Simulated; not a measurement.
A frame of ab initio MD of a melt of Ti42O96 on silicon (001) on one leg of its quench (1885 K at the leg's start), 722 fs into this leg, kinetic temperature 1560 K, at a set volume with crystal atoms held. The leg lasts 0.7 ps and starts with fresh velocities, so the frame isn't in equilibrium. It is a model cell: composition and starting density were chosen by hand.

```
Ti14O32Si21
1.0
   11.60360     0.00000     0.00000
    0.00000    11.60360     0.00000
    0.00000     0.00000    22.73849
Si Ti O
63 42 96
Cartesian
  1.93400   1.93400   0.30000
  1.93400   5.80200   0.30000
  1.93400   9.67000   0.30000
  5.80200   1.93400   0.30000
  5.80200   5.80200   0.30000
  5.80200   9.67000   0.30000
  9.67000   1.93400   0.30000
  9.67000   5.80200   0.30000
  9.67000   9.67000   0.30000
  1.93400   0.00000   1.66700
  1.93400   3.86800   1.66700
  1.93400   7.73600   1.66700
  5.80200   0.00000   1.66700
  5.80200   3.86800   1.66700
  5.80200   7.73600   1.66700
  9.67000   0.00000   1.66700
  9.67000   3.86800   1.66700
  9.67000   7.73600   1.66700
  0.00000   0.00000   3.03500
  0.00000   3.86800   3.03500
  0.00000   7.73600   3.03500
  3.86800   0.00000   3.03500
  3.86800   3.86800   3.03500
  3.86800   7.73600   3.03500
  7.73600   0.00000   3.03500
  7.73600   3.86800   3.03500
  7.73600   7.73600   3.03500
  0.00000   1.93400   4.40200
  0.00000   5.80200   4.40200
  0.00000   9.67000   4.40200
  3.86800   1.93400   4.40200
  3.86800   5.80200   4.40200
  3.86800   9.67000   4.40200
  7.73600   1.93400   4.40200
  7.73600   5.80200   4.40200
  7.73600   9.67000   4.40200
  1.93400   1.93400   5.77000
  1.93400   5.80200   5.77000
  1.93400   9.67000   5.77000
  5.80200   1.93400   5.77000
  5.80200   5.80200   5.77000
  5.80200   9.67000   5.77000
  9.67000   1.93400   5.77000
  9.67000   5.80200   5.77000
  9.67000   9.67000   5.77000
  1.93400   0.00000   7.13700
  1.93400   3.86800   7.13700
  1.93400   7.73600   7.13700
  5.80200   0.00000   7.13700
  5.80200   3.86800   7.13700
  5.80200   7.73600   7.13700
  9.67000   0.00000   7.13700
  9.67000   3.86800   7.13700
  9.67000   7.73600   7.13700
  0.00000   0.00000   8.50500
  0.00000   3.86800   8.50500
  0.00000   7.73600   8.50500
  3.86800   0.00000   8.50500
  3.86800   3.86800   8.50500
  3.86800   7.73600   8.50500
  7.73600   0.00000   8.50500
  7.73600   3.86800   8.50500
  7.73600   7.73600   8.50500
  2.32050   3.72161  13.16159
  1.23883  10.73217  16.87468
  3.17685   5.60036  18.48588
  9.08636   5.21677  19.87360
  5.36841   7.85542  16.83623
  5.39619   3.79324  11.69716
  9.26029  11.20496  18.75914
  4.79357   2.61462  15.91392
  8.39306   5.13115  12.94932
  0.58641   6.61467  13.01581
  0.60743   5.17449  20.20997
 10.43640   6.38356  10.31434
  9.77188  10.83007  15.92671
  2.10553   0.14559  20.58795
  7.33674  10.02995  11.40970
 10.97376   4.28807  14.44695
  1.99596   1.85639  10.39667
  0.24631   9.36837  13.50998
 10.95039   2.11110  20.37261
  5.46230  10.75052  20.11673
  7.40321   2.42980  18.37732
  3.86624   7.66660  21.11335
  7.80568  11.73654  21.39206
  6.15530  11.01382  16.61353
  1.97465   8.97906  19.04895
  4.30948   2.33718  19.94934
  1.92521   3.02218  18.53679
 10.14055  11.53199  11.49901
  1.83998   0.42037  13.01126
  5.26471   0.71161  13.42700
 10.18658   3.33737  11.09181
  3.90254   6.85727  11.94701
 12.06374   9.20178  10.55630
 10.26599   2.23686  16.50142
  3.86651  10.09701  11.09235
  2.00397   1.56290  15.38966
 10.45570   8.05474  20.22697
  7.16204   6.77954  10.88873
  5.92232   5.28741  14.14373
  8.42613   7.53932  18.22537
  5.89256   8.77698  13.96591
  8.93959   7.91375  14.88804
  1.79406   3.86481  20.24401
  4.09434  11.87420  20.72487
 10.34441   5.96424  14.32967
 10.83615   3.99069  19.89033
  6.87780   8.46279  12.46360
  6.60608   2.62797  17.04115
  0.60247   0.96610   0.82170
  7.44418   5.47464  -0.24975
  3.08849   5.90237  21.95633
  2.99420   1.53942  19.10871
  5.12566   7.22046  14.70014
  3.21114   2.44318  14.23060
  7.79616   8.86014  10.02179
  7.88429  11.40231  10.06420
  7.02022   8.31626  17.37402
  3.58812   9.00753  22.50291
 10.68204   9.28202  21.65017
  9.05459   7.16610  16.52277
  3.13368   2.62501  16.49999
 10.09575   9.50869  14.60052
 11.51135   5.69445   8.76927
  0.42649   0.92778   9.68356
  4.44324   2.53742  22.14494
  5.28089   6.77445  21.69032
  1.05213  11.20172  14.71826
  9.07441   1.40770  17.82249
  2.18538   6.07655  12.25513
 11.10906   8.19293  11.87023
  1.52293   9.08112  17.26708
  2.93883   0.73574   0.57152
  8.37213   1.82601  21.88812
  5.19513   0.75943  15.54896
  8.60909  -0.93680  12.27364
 11.68724  11.37065  12.34487
  1.18212   1.98533  13.20341
  7.66727  11.04323  19.60533
  8.01109  -0.43810  16.57691
  3.93369   9.02241  19.54085
  6.92260   4.70714   9.74741
  7.84326   6.58077  19.56979
  6.79073   4.18302  12.88788
  9.90144   1.69660  11.24922
  8.10760  10.38649  22.72208
  8.83550   6.38111  11.72485
  9.35721   4.08704   9.59757
  3.30509   0.11063  10.28710
 10.22528   6.42869  19.18970
  3.69058   3.65260  18.63240
  9.63682   3.61531  15.72770
  3.53685   2.01669   8.94569
 10.83411  10.64536   9.88190
  4.03550   4.40804  12.97757
  0.45227   5.65557  21.97703
  1.38198  10.57197  21.74435
  9.12556   9.10365  19.29581
 11.85425   2.31198  18.34274
  2.44216   0.28346  16.82342
 10.78391   2.82795  22.12218
 10.10344   3.79073  12.90236
  5.21159   9.43983  15.77558
  3.51816  11.32352  12.81769
  9.47899   6.22403  21.60047
  5.12116   4.49578  15.59397
  5.53356   6.18196  12.01130
  2.76676   6.81243  19.77996
  1.68309   5.00054  17.99149
  0.97848   4.88320  13.93007
  1.05214   7.92975  14.10106
  5.56077  10.73236  11.29818
  1.24066  10.72679  19.25750
 10.85083  10.66278  17.57330
  7.71910   5.94498  14.40244
  2.28548   3.26876  11.40816
  5.60140  10.74211  18.09578
  4.31134   8.54059  12.20886
  1.24777   1.74184  21.05898
  6.25152  10.74832  13.60160
  3.41610   7.42859  10.16397
  4.05328   4.27284  10.17145
  5.94407   9.36913  21.28588
  1.91193   9.47809  11.59776
  6.93750   2.15230   8.60218
  6.28760   0.68079  -1.13567
  7.49046   9.05585  14.72333
  5.35768   1.88646  11.96251
 12.49341   9.26996   8.72904
  0.32720   2.35389  15.39738
 10.01837  12.11872  20.33068
  4.20885   9.37713   8.96874
 -0.01014   5.47243  11.19738
  5.89580   2.30026  19.41556
 12.28541   8.00641  19.93502
  7.91195   3.89093  19.22034
  0.37065   3.43694  10.13000
  9.62183   0.75991  15.14662
  4.20931   6.57414  17.24541
```

Method: PBE, scalar-relativistic without spin-orbit coupling (plane waves to 420 eV, PAW). Sampling: the zone centre alone; Fermi-Dirac width 0.1 eV; no spin polarisation. One k-point is coarse where levels lie close to the Fermi energy, as here: forces can move by some tenths of an eV/Å on a denser mesh.

Q: List the forces that the calculation returns.

A: 
```json
[
 {"atom": "Si1", "Fx": "-3.45", "Fy": "1.68", "Fz": "-2.11"},
 {"atom": "Si2", "Fx": "-1.81", "Fy": "-0.24", "Fz": "-0.18"},
 {"atom": "Si3", "Fx": "1.83", "Fy": "-0.14", "Fz": "0.60"},
 {"atom": "Si4", "Fx": "-2.46", "Fy": "0.24", "Fz": "-1.40"},
 {"atom": "Si5", "Fx": "3.82", "Fy": "0.71", "Fz": "-1.49"},
 {"atom": "Si6", "Fx": "-0.16", "Fy": "-1.23", "Fz": "-1.46"},
 {"atom": "Si7", "Fx": "-0.63", "Fy": "1.36", "Fz": "-0.23"},
 {"atom": "Si8", "Fx": "-1.76", "Fy": "-0.94", "Fz": "4.54"},
 {"atom": "Si9", "Fx": "0.50", "Fy": "-0.07", "Fz": "-0.72"},
 {"atom": "Si10", "Fx": "-1.81", "Fy": "-3.11", "Fz": "1.68"},
 {"atom": "Si11", "Fx": "0.14", "Fy": "0.46", "Fz": "-0.32"},
 {"atom": "Si12", "Fx": "-1.19", "Fy": "-0.42", "Fz": "-0.11"},
 {"atom": "Si13", "Fx": "-0.46", "Fy": "0.40", "Fz": "0.02"},
 {"atom": "Si14", "Fx": "0.00", "Fy": "0.10", "Fz": "-0.29"},
 {"atom": "Si15", "Fx": "0.16", "Fy": "-0.23", "Fz": "0.19"},
 {"atom": "Si16", "Fx": "1.21", "Fy": "-0.16", "Fz": "0.27"},
 {"atom": "Si17", "Fx": "-0.30", "Fy": "-0.41", "Fz": "0.02"},
 {"atom": "Si18", "Fx": "-0.03", "Fy": "-0.14", "Fz": "-0.08"},
 {"atom": "Si19", "Fx": "0.03", "Fy": "-0.13", "Fz": "0.73"},
 {"atom": "Si20", "Fx": "-0.16", "Fy": "-0.15", "Fz": "0.00"},
 {"atom": "Si21", "Fx": "0.09", "Fy": "0.07", "Fz": "0.13"},
 {"atom": "Si22", "Fx": "-0.17", "Fy": "-0.33", "Fz": "0.70"},
 {"atom": "Si23", "Fx": "0.13", "Fy": "-0.45", "Fz": "0.00"},
 {"atom": "Si24", "Fx": "0.05", "Fy": "0.41", "Fz": "-0.01"},
 {"atom": "Si25", "Fx": "0.00", "Fy": "-0.18", "Fz": "-0.17"},
 {"atom": "Si26", "Fx": "0.04", "Fy": "0.57", "Fz": "0.03"},
 {"atom": "Si27", "Fx": "0.01", "Fy": "-0.04", "Fz": "0.05"},
 {"atom": "Si28", "Fx": "0.02", "Fy": "-0.17", "Fz": "0.03"},
 {"atom": "Si29", "Fx": "0.14", "Fy": "0.20", "Fz": "-0.07"},
 {"atom": "Si30", "Fx": "-0.07", "Fy": "0.07", "Fz": "0.12"},
 {"atom": "Si31", "Fx": "0.11", "Fy": "-0.11", "Fz": "-0.03"},
 {"atom": "Si32", "Fx": "-0.09", "Fy": "0.09", "Fz": "-0.19"},
 {"atom": "Si33", "Fx": "-0.05", "Fy": "0.01", "Fz": "0.03"},
 {"atom": "Si34", "Fx": "-0.05", "Fy": "-0.04", "Fz": "-0.05"},
 {"atom": "Si35", "Fx": "-0.16", "Fy": "-0.06", "Fz": "0.08"},
 {"atom": "Si36", "Fx": "0.07", "Fy": "-0.03", "Fz": "0.09"},
 {"atom": "Si37", "Fx": "0.22", "Fy": "-0.03", "Fz": "0.10"},
 {"atom": "Si38", "Fx": "0.00", "Fy": "0.10", "Fz": "-0.08"},
 {"atom": "Si39", "Fx": "0.04", "Fy": "0.00", "Fz": "-0.05"},
 {"atom": "Si40", "Fx": "-0.16", "Fy": "0.27", "Fz": "0.08"},
 {"atom": "Si41", "Fx": "0.11", "Fy": "-0.06", "Fz": "-0.04"},
 {"atom": "Si42", "Fx": "-0.51", "Fy": "-0.02", "Fz": "0.10"},
 {"atom": "Si43", "Fx": "-0.08", "Fy": "0.16", "Fz": "-0.08"},
 {"atom": "Si44", "Fx": "0.10", "Fy": "-0.15", "Fz": "0.04"},
 {"atom": "Si45", "Fx": "0.16", "Fy": "-0.10", "Fz": "0.02"},
 {"atom": "Si46", "Fx": "-0.04", "Fy": "-0.59", "Fz": "-0.21"},
 {"atom": "Si47", "Fx": "0.00", "Fy": "0.26", "Fz": "0.09"},
 {"atom": "Si48", "Fx": "-0.17", "Fy": "-0.83", "Fz": "-0.32"},
 {"atom": "Si49", "Fx": "0.18", "Fy": "-0.24", "Fz": "0.45"},
 {"atom": "Si50", "Fx": "0.01", "Fy": "-0.02", "Fz": "-0.29"},
 {"atom": "Si51", "Fx": "0.25", "Fy": "-0.38", "Fz": "0.19"},
 {"atom": "Si52", "Fx": "-0.04", "Fy": "0.25", "Fz": "0.16"},
 {"atom": "Si53", "Fx": "-0.18", "Fy": "-0.49", "Fz": "-0.59"},
 {"atom": "Si54", "Fx": "-0.25", "Fy": "0.51", "Fz": "0.14"},
 {"atom": "Si55", "Fx": "-0.64", "Fy": "-2.49", "Fz": "-0.96"},
 {"atom": "Si56", "Fx": "0.69", "Fy": "2.76", "Fz": "0.84"},
 {"atom": "Si57", "Fx": "1.45", "Fy": "-0.96", "Fz": "-1.59"},
 {"atom": "Si58", "Fx": "-1.25", "Fy": "1.15", "Fz": "1.57"},
 {"atom": "Si59", "Fx": "0.44", "Fy": "-2.62", "Fz": "2.79"},
 {"atom": "Si60", "Fx": "-0.86", "Fy": "2.41", "Fz": "2.34"},
 {"atom": "Si61", "Fx": "-0.87", "Fy": "2.95", "Fz": "-0.89"},
 {"atom": "Si62", "Fx": "-1.41", "Fy": "-2.16", "Fz": "2.00"},
 {"atom": "Si63", "Fx": "0.20", "Fy": "0.28", "Fz": "1.82"},
 {"atom": "Ti64", "Fx": "0.75", "Fy": "-0.13", "Fz": "-1.44"},
 {"atom": "Ti65", "Fx": "-4.29", "Fy": "0.61", "Fz": "-0.83"},
 {"atom": "Ti66", "Fx": "3.12", "Fy": "-0.29", "Fz": "-0.12"},
 {"atom": "Ti67", "Fx": "-1.76", "Fy": "-0.45", "Fz": "1.85"},
 {"atom": "Ti68", "Fx": "-0.43", "Fy": "1.33", "Fz": "-3.06"},
 {"atom": "Ti69", "Fx": "-2.87", "Fy": "-0.61", "Fz": "-1.89"},
 {"atom": "Ti70", "Fx": "1.40", "Fy": "0.32", "Fz": "-0.28"},
 {"atom": "Ti71", "Fx": "0.71", "Fy": "1.64", "Fz": "-0.38"},
 {"atom": "Ti72", "Fx": "2.24", "Fy": "-0.80", "Fz": "1.49"},
 {"atom": "Ti73", "Fx": "-0.04", "Fy": "-2.64", "Fz": "-2.23"},
 {"atom": "Ti74", "Fx": "0.28", "Fy": "0.51", "Fz": "0.00"},
 {"atom": "Ti75", "Fx": "0.95", "Fy": "-0.18", "Fz": "0.23"},
 {"atom": "Ti76", "Fx": "-1.27", "Fy": "0.22", "Fz": "-0.54"},
 {"atom": "Ti77", "Fx": "0.73", "Fy": "0.47", "Fz": "-1.17"},
 {"atom": "Ti78", "Fx": "-3.83", "Fy": "-0.71", "Fz": "-1.53"},
 {"atom": "Ti79", "Fx": "-2.20", "Fy": "-0.58", "Fz": "0.69"},
 {"atom": "Ti80", "Fx": "0.42", "Fy": "-0.66", "Fz": "-2.58"},
 {"atom": "Ti81", "Fx": "-0.99", "Fy": "3.04", "Fz": "-0.47"},
 {"atom": "Ti82", "Fx": "1.92", "Fy": "0.28", "Fz": "0.43"},
 {"atom": "Ti83", "Fx": "-0.73", "Fy": "-0.45", "Fz": "-0.78"},
 {"atom": "Ti84", "Fx": "3.98", "Fy": "-1.77", "Fz": "4.36"},
 {"atom": "Ti85", "Fx": "0.57", "Fy": "-0.29", "Fz": "1.05"},
 {"atom": "Ti86", "Fx": "6.00", "Fy": "-1.75", "Fz": "-0.60"},
 {"atom": "Ti87", "Fx": "1.03", "Fy": "-0.70", "Fz": "-6.50"},
 {"atom": "Ti88", "Fx": "0.56", "Fy": "-0.11", "Fz": "0.48"},
 {"atom": "Ti89", "Fx": "-1.17", "Fy": "1.39", "Fz": "4.12"},
 {"atom": "Ti90", "Fx": "-0.41", "Fy": "-0.78", "Fz": "-0.93"},
 {"atom": "Ti91", "Fx": "-1.03", "Fy": "-0.97", "Fz": "-1.30"},
 {"atom": "Ti92", "Fx": "-0.91", "Fy": "-2.93", "Fz": "-0.12"},
 {"atom": "Ti93", "Fx": "-1.14", "Fy": "-2.90", "Fz": "-0.64"},
 {"atom": "Ti94", "Fx": "2.81", "Fy": "2.89", "Fz": "-2.02"},
 {"atom": "Ti95", "Fx": "-2.90", "Fy": "0.22", "Fz": "-2.59"},
 {"atom": "Ti96", "Fx": "0.17", "Fy": "0.68", "Fz": "-0.10"},
 {"atom": "Ti97", "Fx": "1.09", "Fy": "-2.50", "Fz": "-0.35"},
 {"atom": "Ti98", "Fx": "1.17", "Fy": "-0.21", "Fz": "-0.01"},
 {"atom": "Ti99", "Fx": "-1.44", "Fy": "-0.75", "Fz": "0.31"},
 {"atom": "Ti100", "Fx": "0.24", "Fy": "1.02", "Fz": "1.15"},
 {"atom": "Ti101", "Fx": "-0.45", "Fy": "0.43", "Fz": "-0.17"},
 {"atom": "Ti102", "Fx": "-2.98", "Fy": "1.75", "Fz": "1.63"},
 {"atom": "Ti103", "Fx": "0.87", "Fy": "1.80", "Fz": "0.55"},
 {"atom": "Ti104", "Fx": "-0.97", "Fy": "1.39", "Fz": "-0.71"},
 {"atom": "Ti105", "Fx": "-0.62", "Fy": "-0.63", "Fz": "-0.25"},
 {"atom": "O106", "Fx": "-0.02", "Fy": "0.87", "Fz": "0.21"},
 {"atom": "O107", "Fx": "-0.52", "Fy": "-1.45", "Fz": "-0.68"},
 {"atom": "O108", "Fx": "0.24", "Fy": "1.19", "Fz": "-0.81"},
 {"atom": "O109", "Fx": "-1.68", "Fy": "1.02", "Fz": "-0.05"},
 {"atom": "O110", "Fx": "0.85", "Fy": "-1.71", "Fz": "-2.09"},
 {"atom": "O111", "Fx": "-3.90", "Fy": "1.01", "Fz": "-6.46"},
 {"atom": "O112", "Fx": "1.83", "Fy": "1.49", "Fz": "0.10"},
 {"atom": "O113", "Fx": "-1.79", "Fy": "-0.04", "Fz": "1.80"},
 {"atom": "O114", "Fx": "0.56", "Fy": "0.65", "Fz": "0.28"},
 {"atom": "O115", "Fx": "-2.53", "Fy": "-1.76", "Fz": "-0.99"},
 {"atom": "O116", "Fx": "1.16", "Fy": "-1.22", "Fz": "0.29"},
 {"atom": "O117", "Fx": "2.28", "Fy": "-0.86", "Fz": "-0.05"},
 {"atom": "O118", "Fx": "-0.18", "Fy": "-2.99", "Fz": "-1.86"},
 {"atom": "O119", "Fx": "0.44", "Fy": "0.17", "Fz": "-0.05"},
 {"atom": "O120", "Fx": "-1.11", "Fy": "-0.42", "Fz": "0.98"},
 {"atom": "O121", "Fx": "-0.94", "Fy": "0.51", "Fz": "-0.19"},
 {"atom": "O122", "Fx": "-2.36", "Fy": "-0.12", "Fz": "1.92"},
 {"atom": "O123", "Fx": "0.90", "Fy": "0.41", "Fz": "-0.66"},
 {"atom": "O124", "Fx": "-1.40", "Fy": "0.47", "Fz": "1.89"},
 {"atom": "O125", "Fx": "1.10", "Fy": "-1.29", "Fz": "-0.07"},
 {"atom": "O126", "Fx": "-1.13", "Fy": "-0.38", "Fz": "-0.57"},
 {"atom": "O127", "Fx": "2.28", "Fy": "3.17", "Fz": "1.59"},
 {"atom": "O128", "Fx": "1.24", "Fy": "-0.19", "Fz": "-1.05"},
 {"atom": "O129", "Fx": "0.72", "Fy": "-0.47", "Fz": "-0.11"},
 {"atom": "O130", "Fx": "0.13", "Fy": "-1.05", "Fz": "1.18"},
 {"atom": "O131", "Fx": "0.31", "Fy": "0.73", "Fz": "0.97"},
 {"atom": "O132", "Fx": "-0.19", "Fy": "1.46", "Fz": "0.91"},
 {"atom": "O133", "Fx": "0.31", "Fy": "-0.59", "Fz": "1.14"},
 {"atom": "O134", "Fx": "1.73", "Fy": "-2.91", "Fz": "0.42"},
 {"atom": "O135", "Fx": "2.47", "Fy": "0.55", "Fz": "-1.41"},
 {"atom": "O136", "Fx": "1.02", "Fy": "0.72", "Fz": "1.62"},
 {"atom": "O137", "Fx": "0.23", "Fy": "0.69", "Fz": "-0.80"},
 {"atom": "O138", "Fx": "4.84", "Fy": "1.78", "Fz": "2.24"},
 {"atom": "O139", "Fx": "-0.43", "Fy": "-1.52", "Fz": "0.38"},
 {"atom": "O140", "Fx": "-0.60", "Fy": "2.28", "Fz": "-0.22"},
 {"atom": "O141", "Fx": "-2.29", "Fy": "0.99", "Fz": "0.97"},
 {"atom": "O142", "Fx": "-0.17", "Fy": "-1.67", "Fz": "1.33"},
 {"atom": "O143", "Fx": "-1.13", "Fy": "0.46", "Fz": "0.50"},
 {"atom": "O144", "Fx": "0.05", "Fy": "1.01", "Fz": "1.14"},
 {"atom": "O145", "Fx": "-1.33", "Fy": "-0.93", "Fz": "-0.01"},
 {"atom": "O146", "Fx": "1.15", "Fy": "-1.67", "Fz": "-0.43"},
 {"atom": "O147", "Fx": "-1.21", "Fy": "-2.37", "Fz": "0.19"},
 {"atom": "O148", "Fx": "-0.12", "Fy": "-0.94", "Fz": "-0.90"},
 {"atom": "O149", "Fx": "0.81", "Fy": "0.84", "Fz": "-1.94"},
 {"atom": "O150", "Fx": "-0.22", "Fy": "-0.14", "Fz": "1.88"},
 {"atom": "O151", "Fx": "-0.51", "Fy": "-0.35", "Fz": "-2.09"},
 {"atom": "O152", "Fx": "1.70", "Fy": "0.63", "Fz": "-1.51"},
 {"atom": "O153", "Fx": "3.08", "Fy": "3.26", "Fz": "1.22"},
 {"atom": "O154", "Fx": "-0.23", "Fy": "0.97", "Fz": "0.36"},
 {"atom": "O155", "Fx": "-0.69", "Fy": "0.78", "Fz": "-0.54"},
 {"atom": "O156", "Fx": "-1.03", "Fy": "-1.22", "Fz": "0.83"},
 {"atom": "O157", "Fx": "1.73", "Fy": "0.29", "Fz": "-0.32"},
 {"atom": "O158", "Fx": "0.94", "Fy": "0.18", "Fz": "1.06"},
 {"atom": "O159", "Fx": "0.79", "Fy": "-1.39", "Fz": "0.81"},
 {"atom": "O160", "Fx": "1.48", "Fy": "-1.32", "Fz": "-1.06"},
 {"atom": "O161", "Fx": "-1.05", "Fy": "-0.66", "Fz": "-0.41"},
 {"atom": "O162", "Fx": "1.70", "Fy": "1.43", "Fz": "-0.10"},
 {"atom": "O163", "Fx": "-0.44", "Fy": "-1.61", "Fz": "-0.59"},
 {"atom": "O164", "Fx": "-1.45", "Fy": "0.28", "Fz": "-0.05"},
 {"atom": "O165", "Fx": "-0.50", "Fy": "0.68", "Fz": "1.36"},
 {"atom": "O166", "Fx": "1.96", "Fy": "0.79", "Fz": "0.77"},
 {"atom": "O167", "Fx": "1.03", "Fy": "1.42", "Fz": "-5.79"},
 {"atom": "O168", "Fx": "1.08", "Fy": "-1.10", "Fz": "-1.08"},
 {"atom": "O169", "Fx": "2.42", "Fy": "-1.22", "Fz": "-0.76"},
 {"atom": "O170", "Fx": "-0.09", "Fy": "-0.11", "Fz": "-1.13"},
 {"atom": "O171", "Fx": "-3.04", "Fy": "-0.22", "Fz": "-1.02"},
 {"atom": "O172", "Fx": "1.30", "Fy": "-0.24", "Fz": "0.58"},
 {"atom": "O173", "Fx": "1.06", "Fy": "0.29", "Fz": "1.28"},
 {"atom": "O174", "Fx": "-0.69", "Fy": "-0.71", "Fz": "-1.12"},
 {"atom": "O175", "Fx": "1.65", "Fy": "-0.28", "Fz": "-0.94"},
 {"atom": "O176", "Fx": "-0.76", "Fy": "1.07", "Fz": "-1.56"},
 {"atom": "O177", "Fx": "-0.51", "Fy": "1.05", "Fz": "0.44"},
 {"atom": "O178", "Fx": "0.52", "Fy": "0.03", "Fz": "1.18"},
 {"atom": "O179", "Fx": "-1.92", "Fy": "0.09", "Fz": "5.43"},
 {"atom": "O180", "Fx": "0.20", "Fy": "1.08", "Fz": "2.05"},
 {"atom": "O181", "Fx": "0.12", "Fy": "-1.27", "Fz": "1.38"},
 {"atom": "O182", "Fx": "-1.48", "Fy": "2.31", "Fz": "0.07"},
 {"atom": "O183", "Fx": "1.03", "Fy": "-1.79", "Fz": "-1.22"},
 {"atom": "O184", "Fx": "1.57", "Fy": "0.17", "Fz": "-1.60"},
 {"atom": "O185", "Fx": "-0.24", "Fy": "1.30", "Fz": "1.97"},
 {"atom": "O186", "Fx": "-0.68", "Fy": "0.36", "Fz": "0.00"},
 {"atom": "O187", "Fx": "2.48", "Fy": "0.90", "Fz": "-0.18"},
 {"atom": "O188", "Fx": "-4.49", "Fy": "1.11", "Fz": "0.85"},
 {"atom": "O189", "Fx": "2.79", "Fy": "-2.39", "Fz": "1.73"},
 {"atom": "O190", "Fx": "0.54", "Fy": "1.52", "Fz": "0.92"},
 {"atom": "O191", "Fx": "-0.47", "Fy": "0.28", "Fz": "0.32"},
 {"atom": "O192", "Fx": "-0.81", "Fy": "1.15", "Fz": "1.80"},
 {"atom": "O193", "Fx": "-0.22", "Fy": "-0.28", "Fz": "-1.01"},
 {"atom": "O194", "Fx": "-0.46", "Fy": "1.84", "Fz": "0.49"},
 {"atom": "O195", "Fx": "-1.66", "Fy": "1.24", "Fz": "1.98"},
 {"atom": "O196", "Fx": "1.40", "Fy": "-1.54", "Fz": "0.06"},
 {"atom": "O197", "Fx": "-0.97", "Fy": "0.32", "Fz": "-0.43"},
 {"atom": "O198", "Fx": "1.79", "Fy": "1.62", "Fz": "0.14"},
 {"atom": "O199", "Fx": "-1.76", "Fy": "-1.28", "Fz": "-2.04"},
 {"atom": "O200", "Fx": "1.77", "Fy": "1.64", "Fz": "0.80"},
 {"atom": "O201", "Fx": "-0.88", "Fy": "-0.60", "Fz": "1.40"}
]
```
(forces in eV/Å)
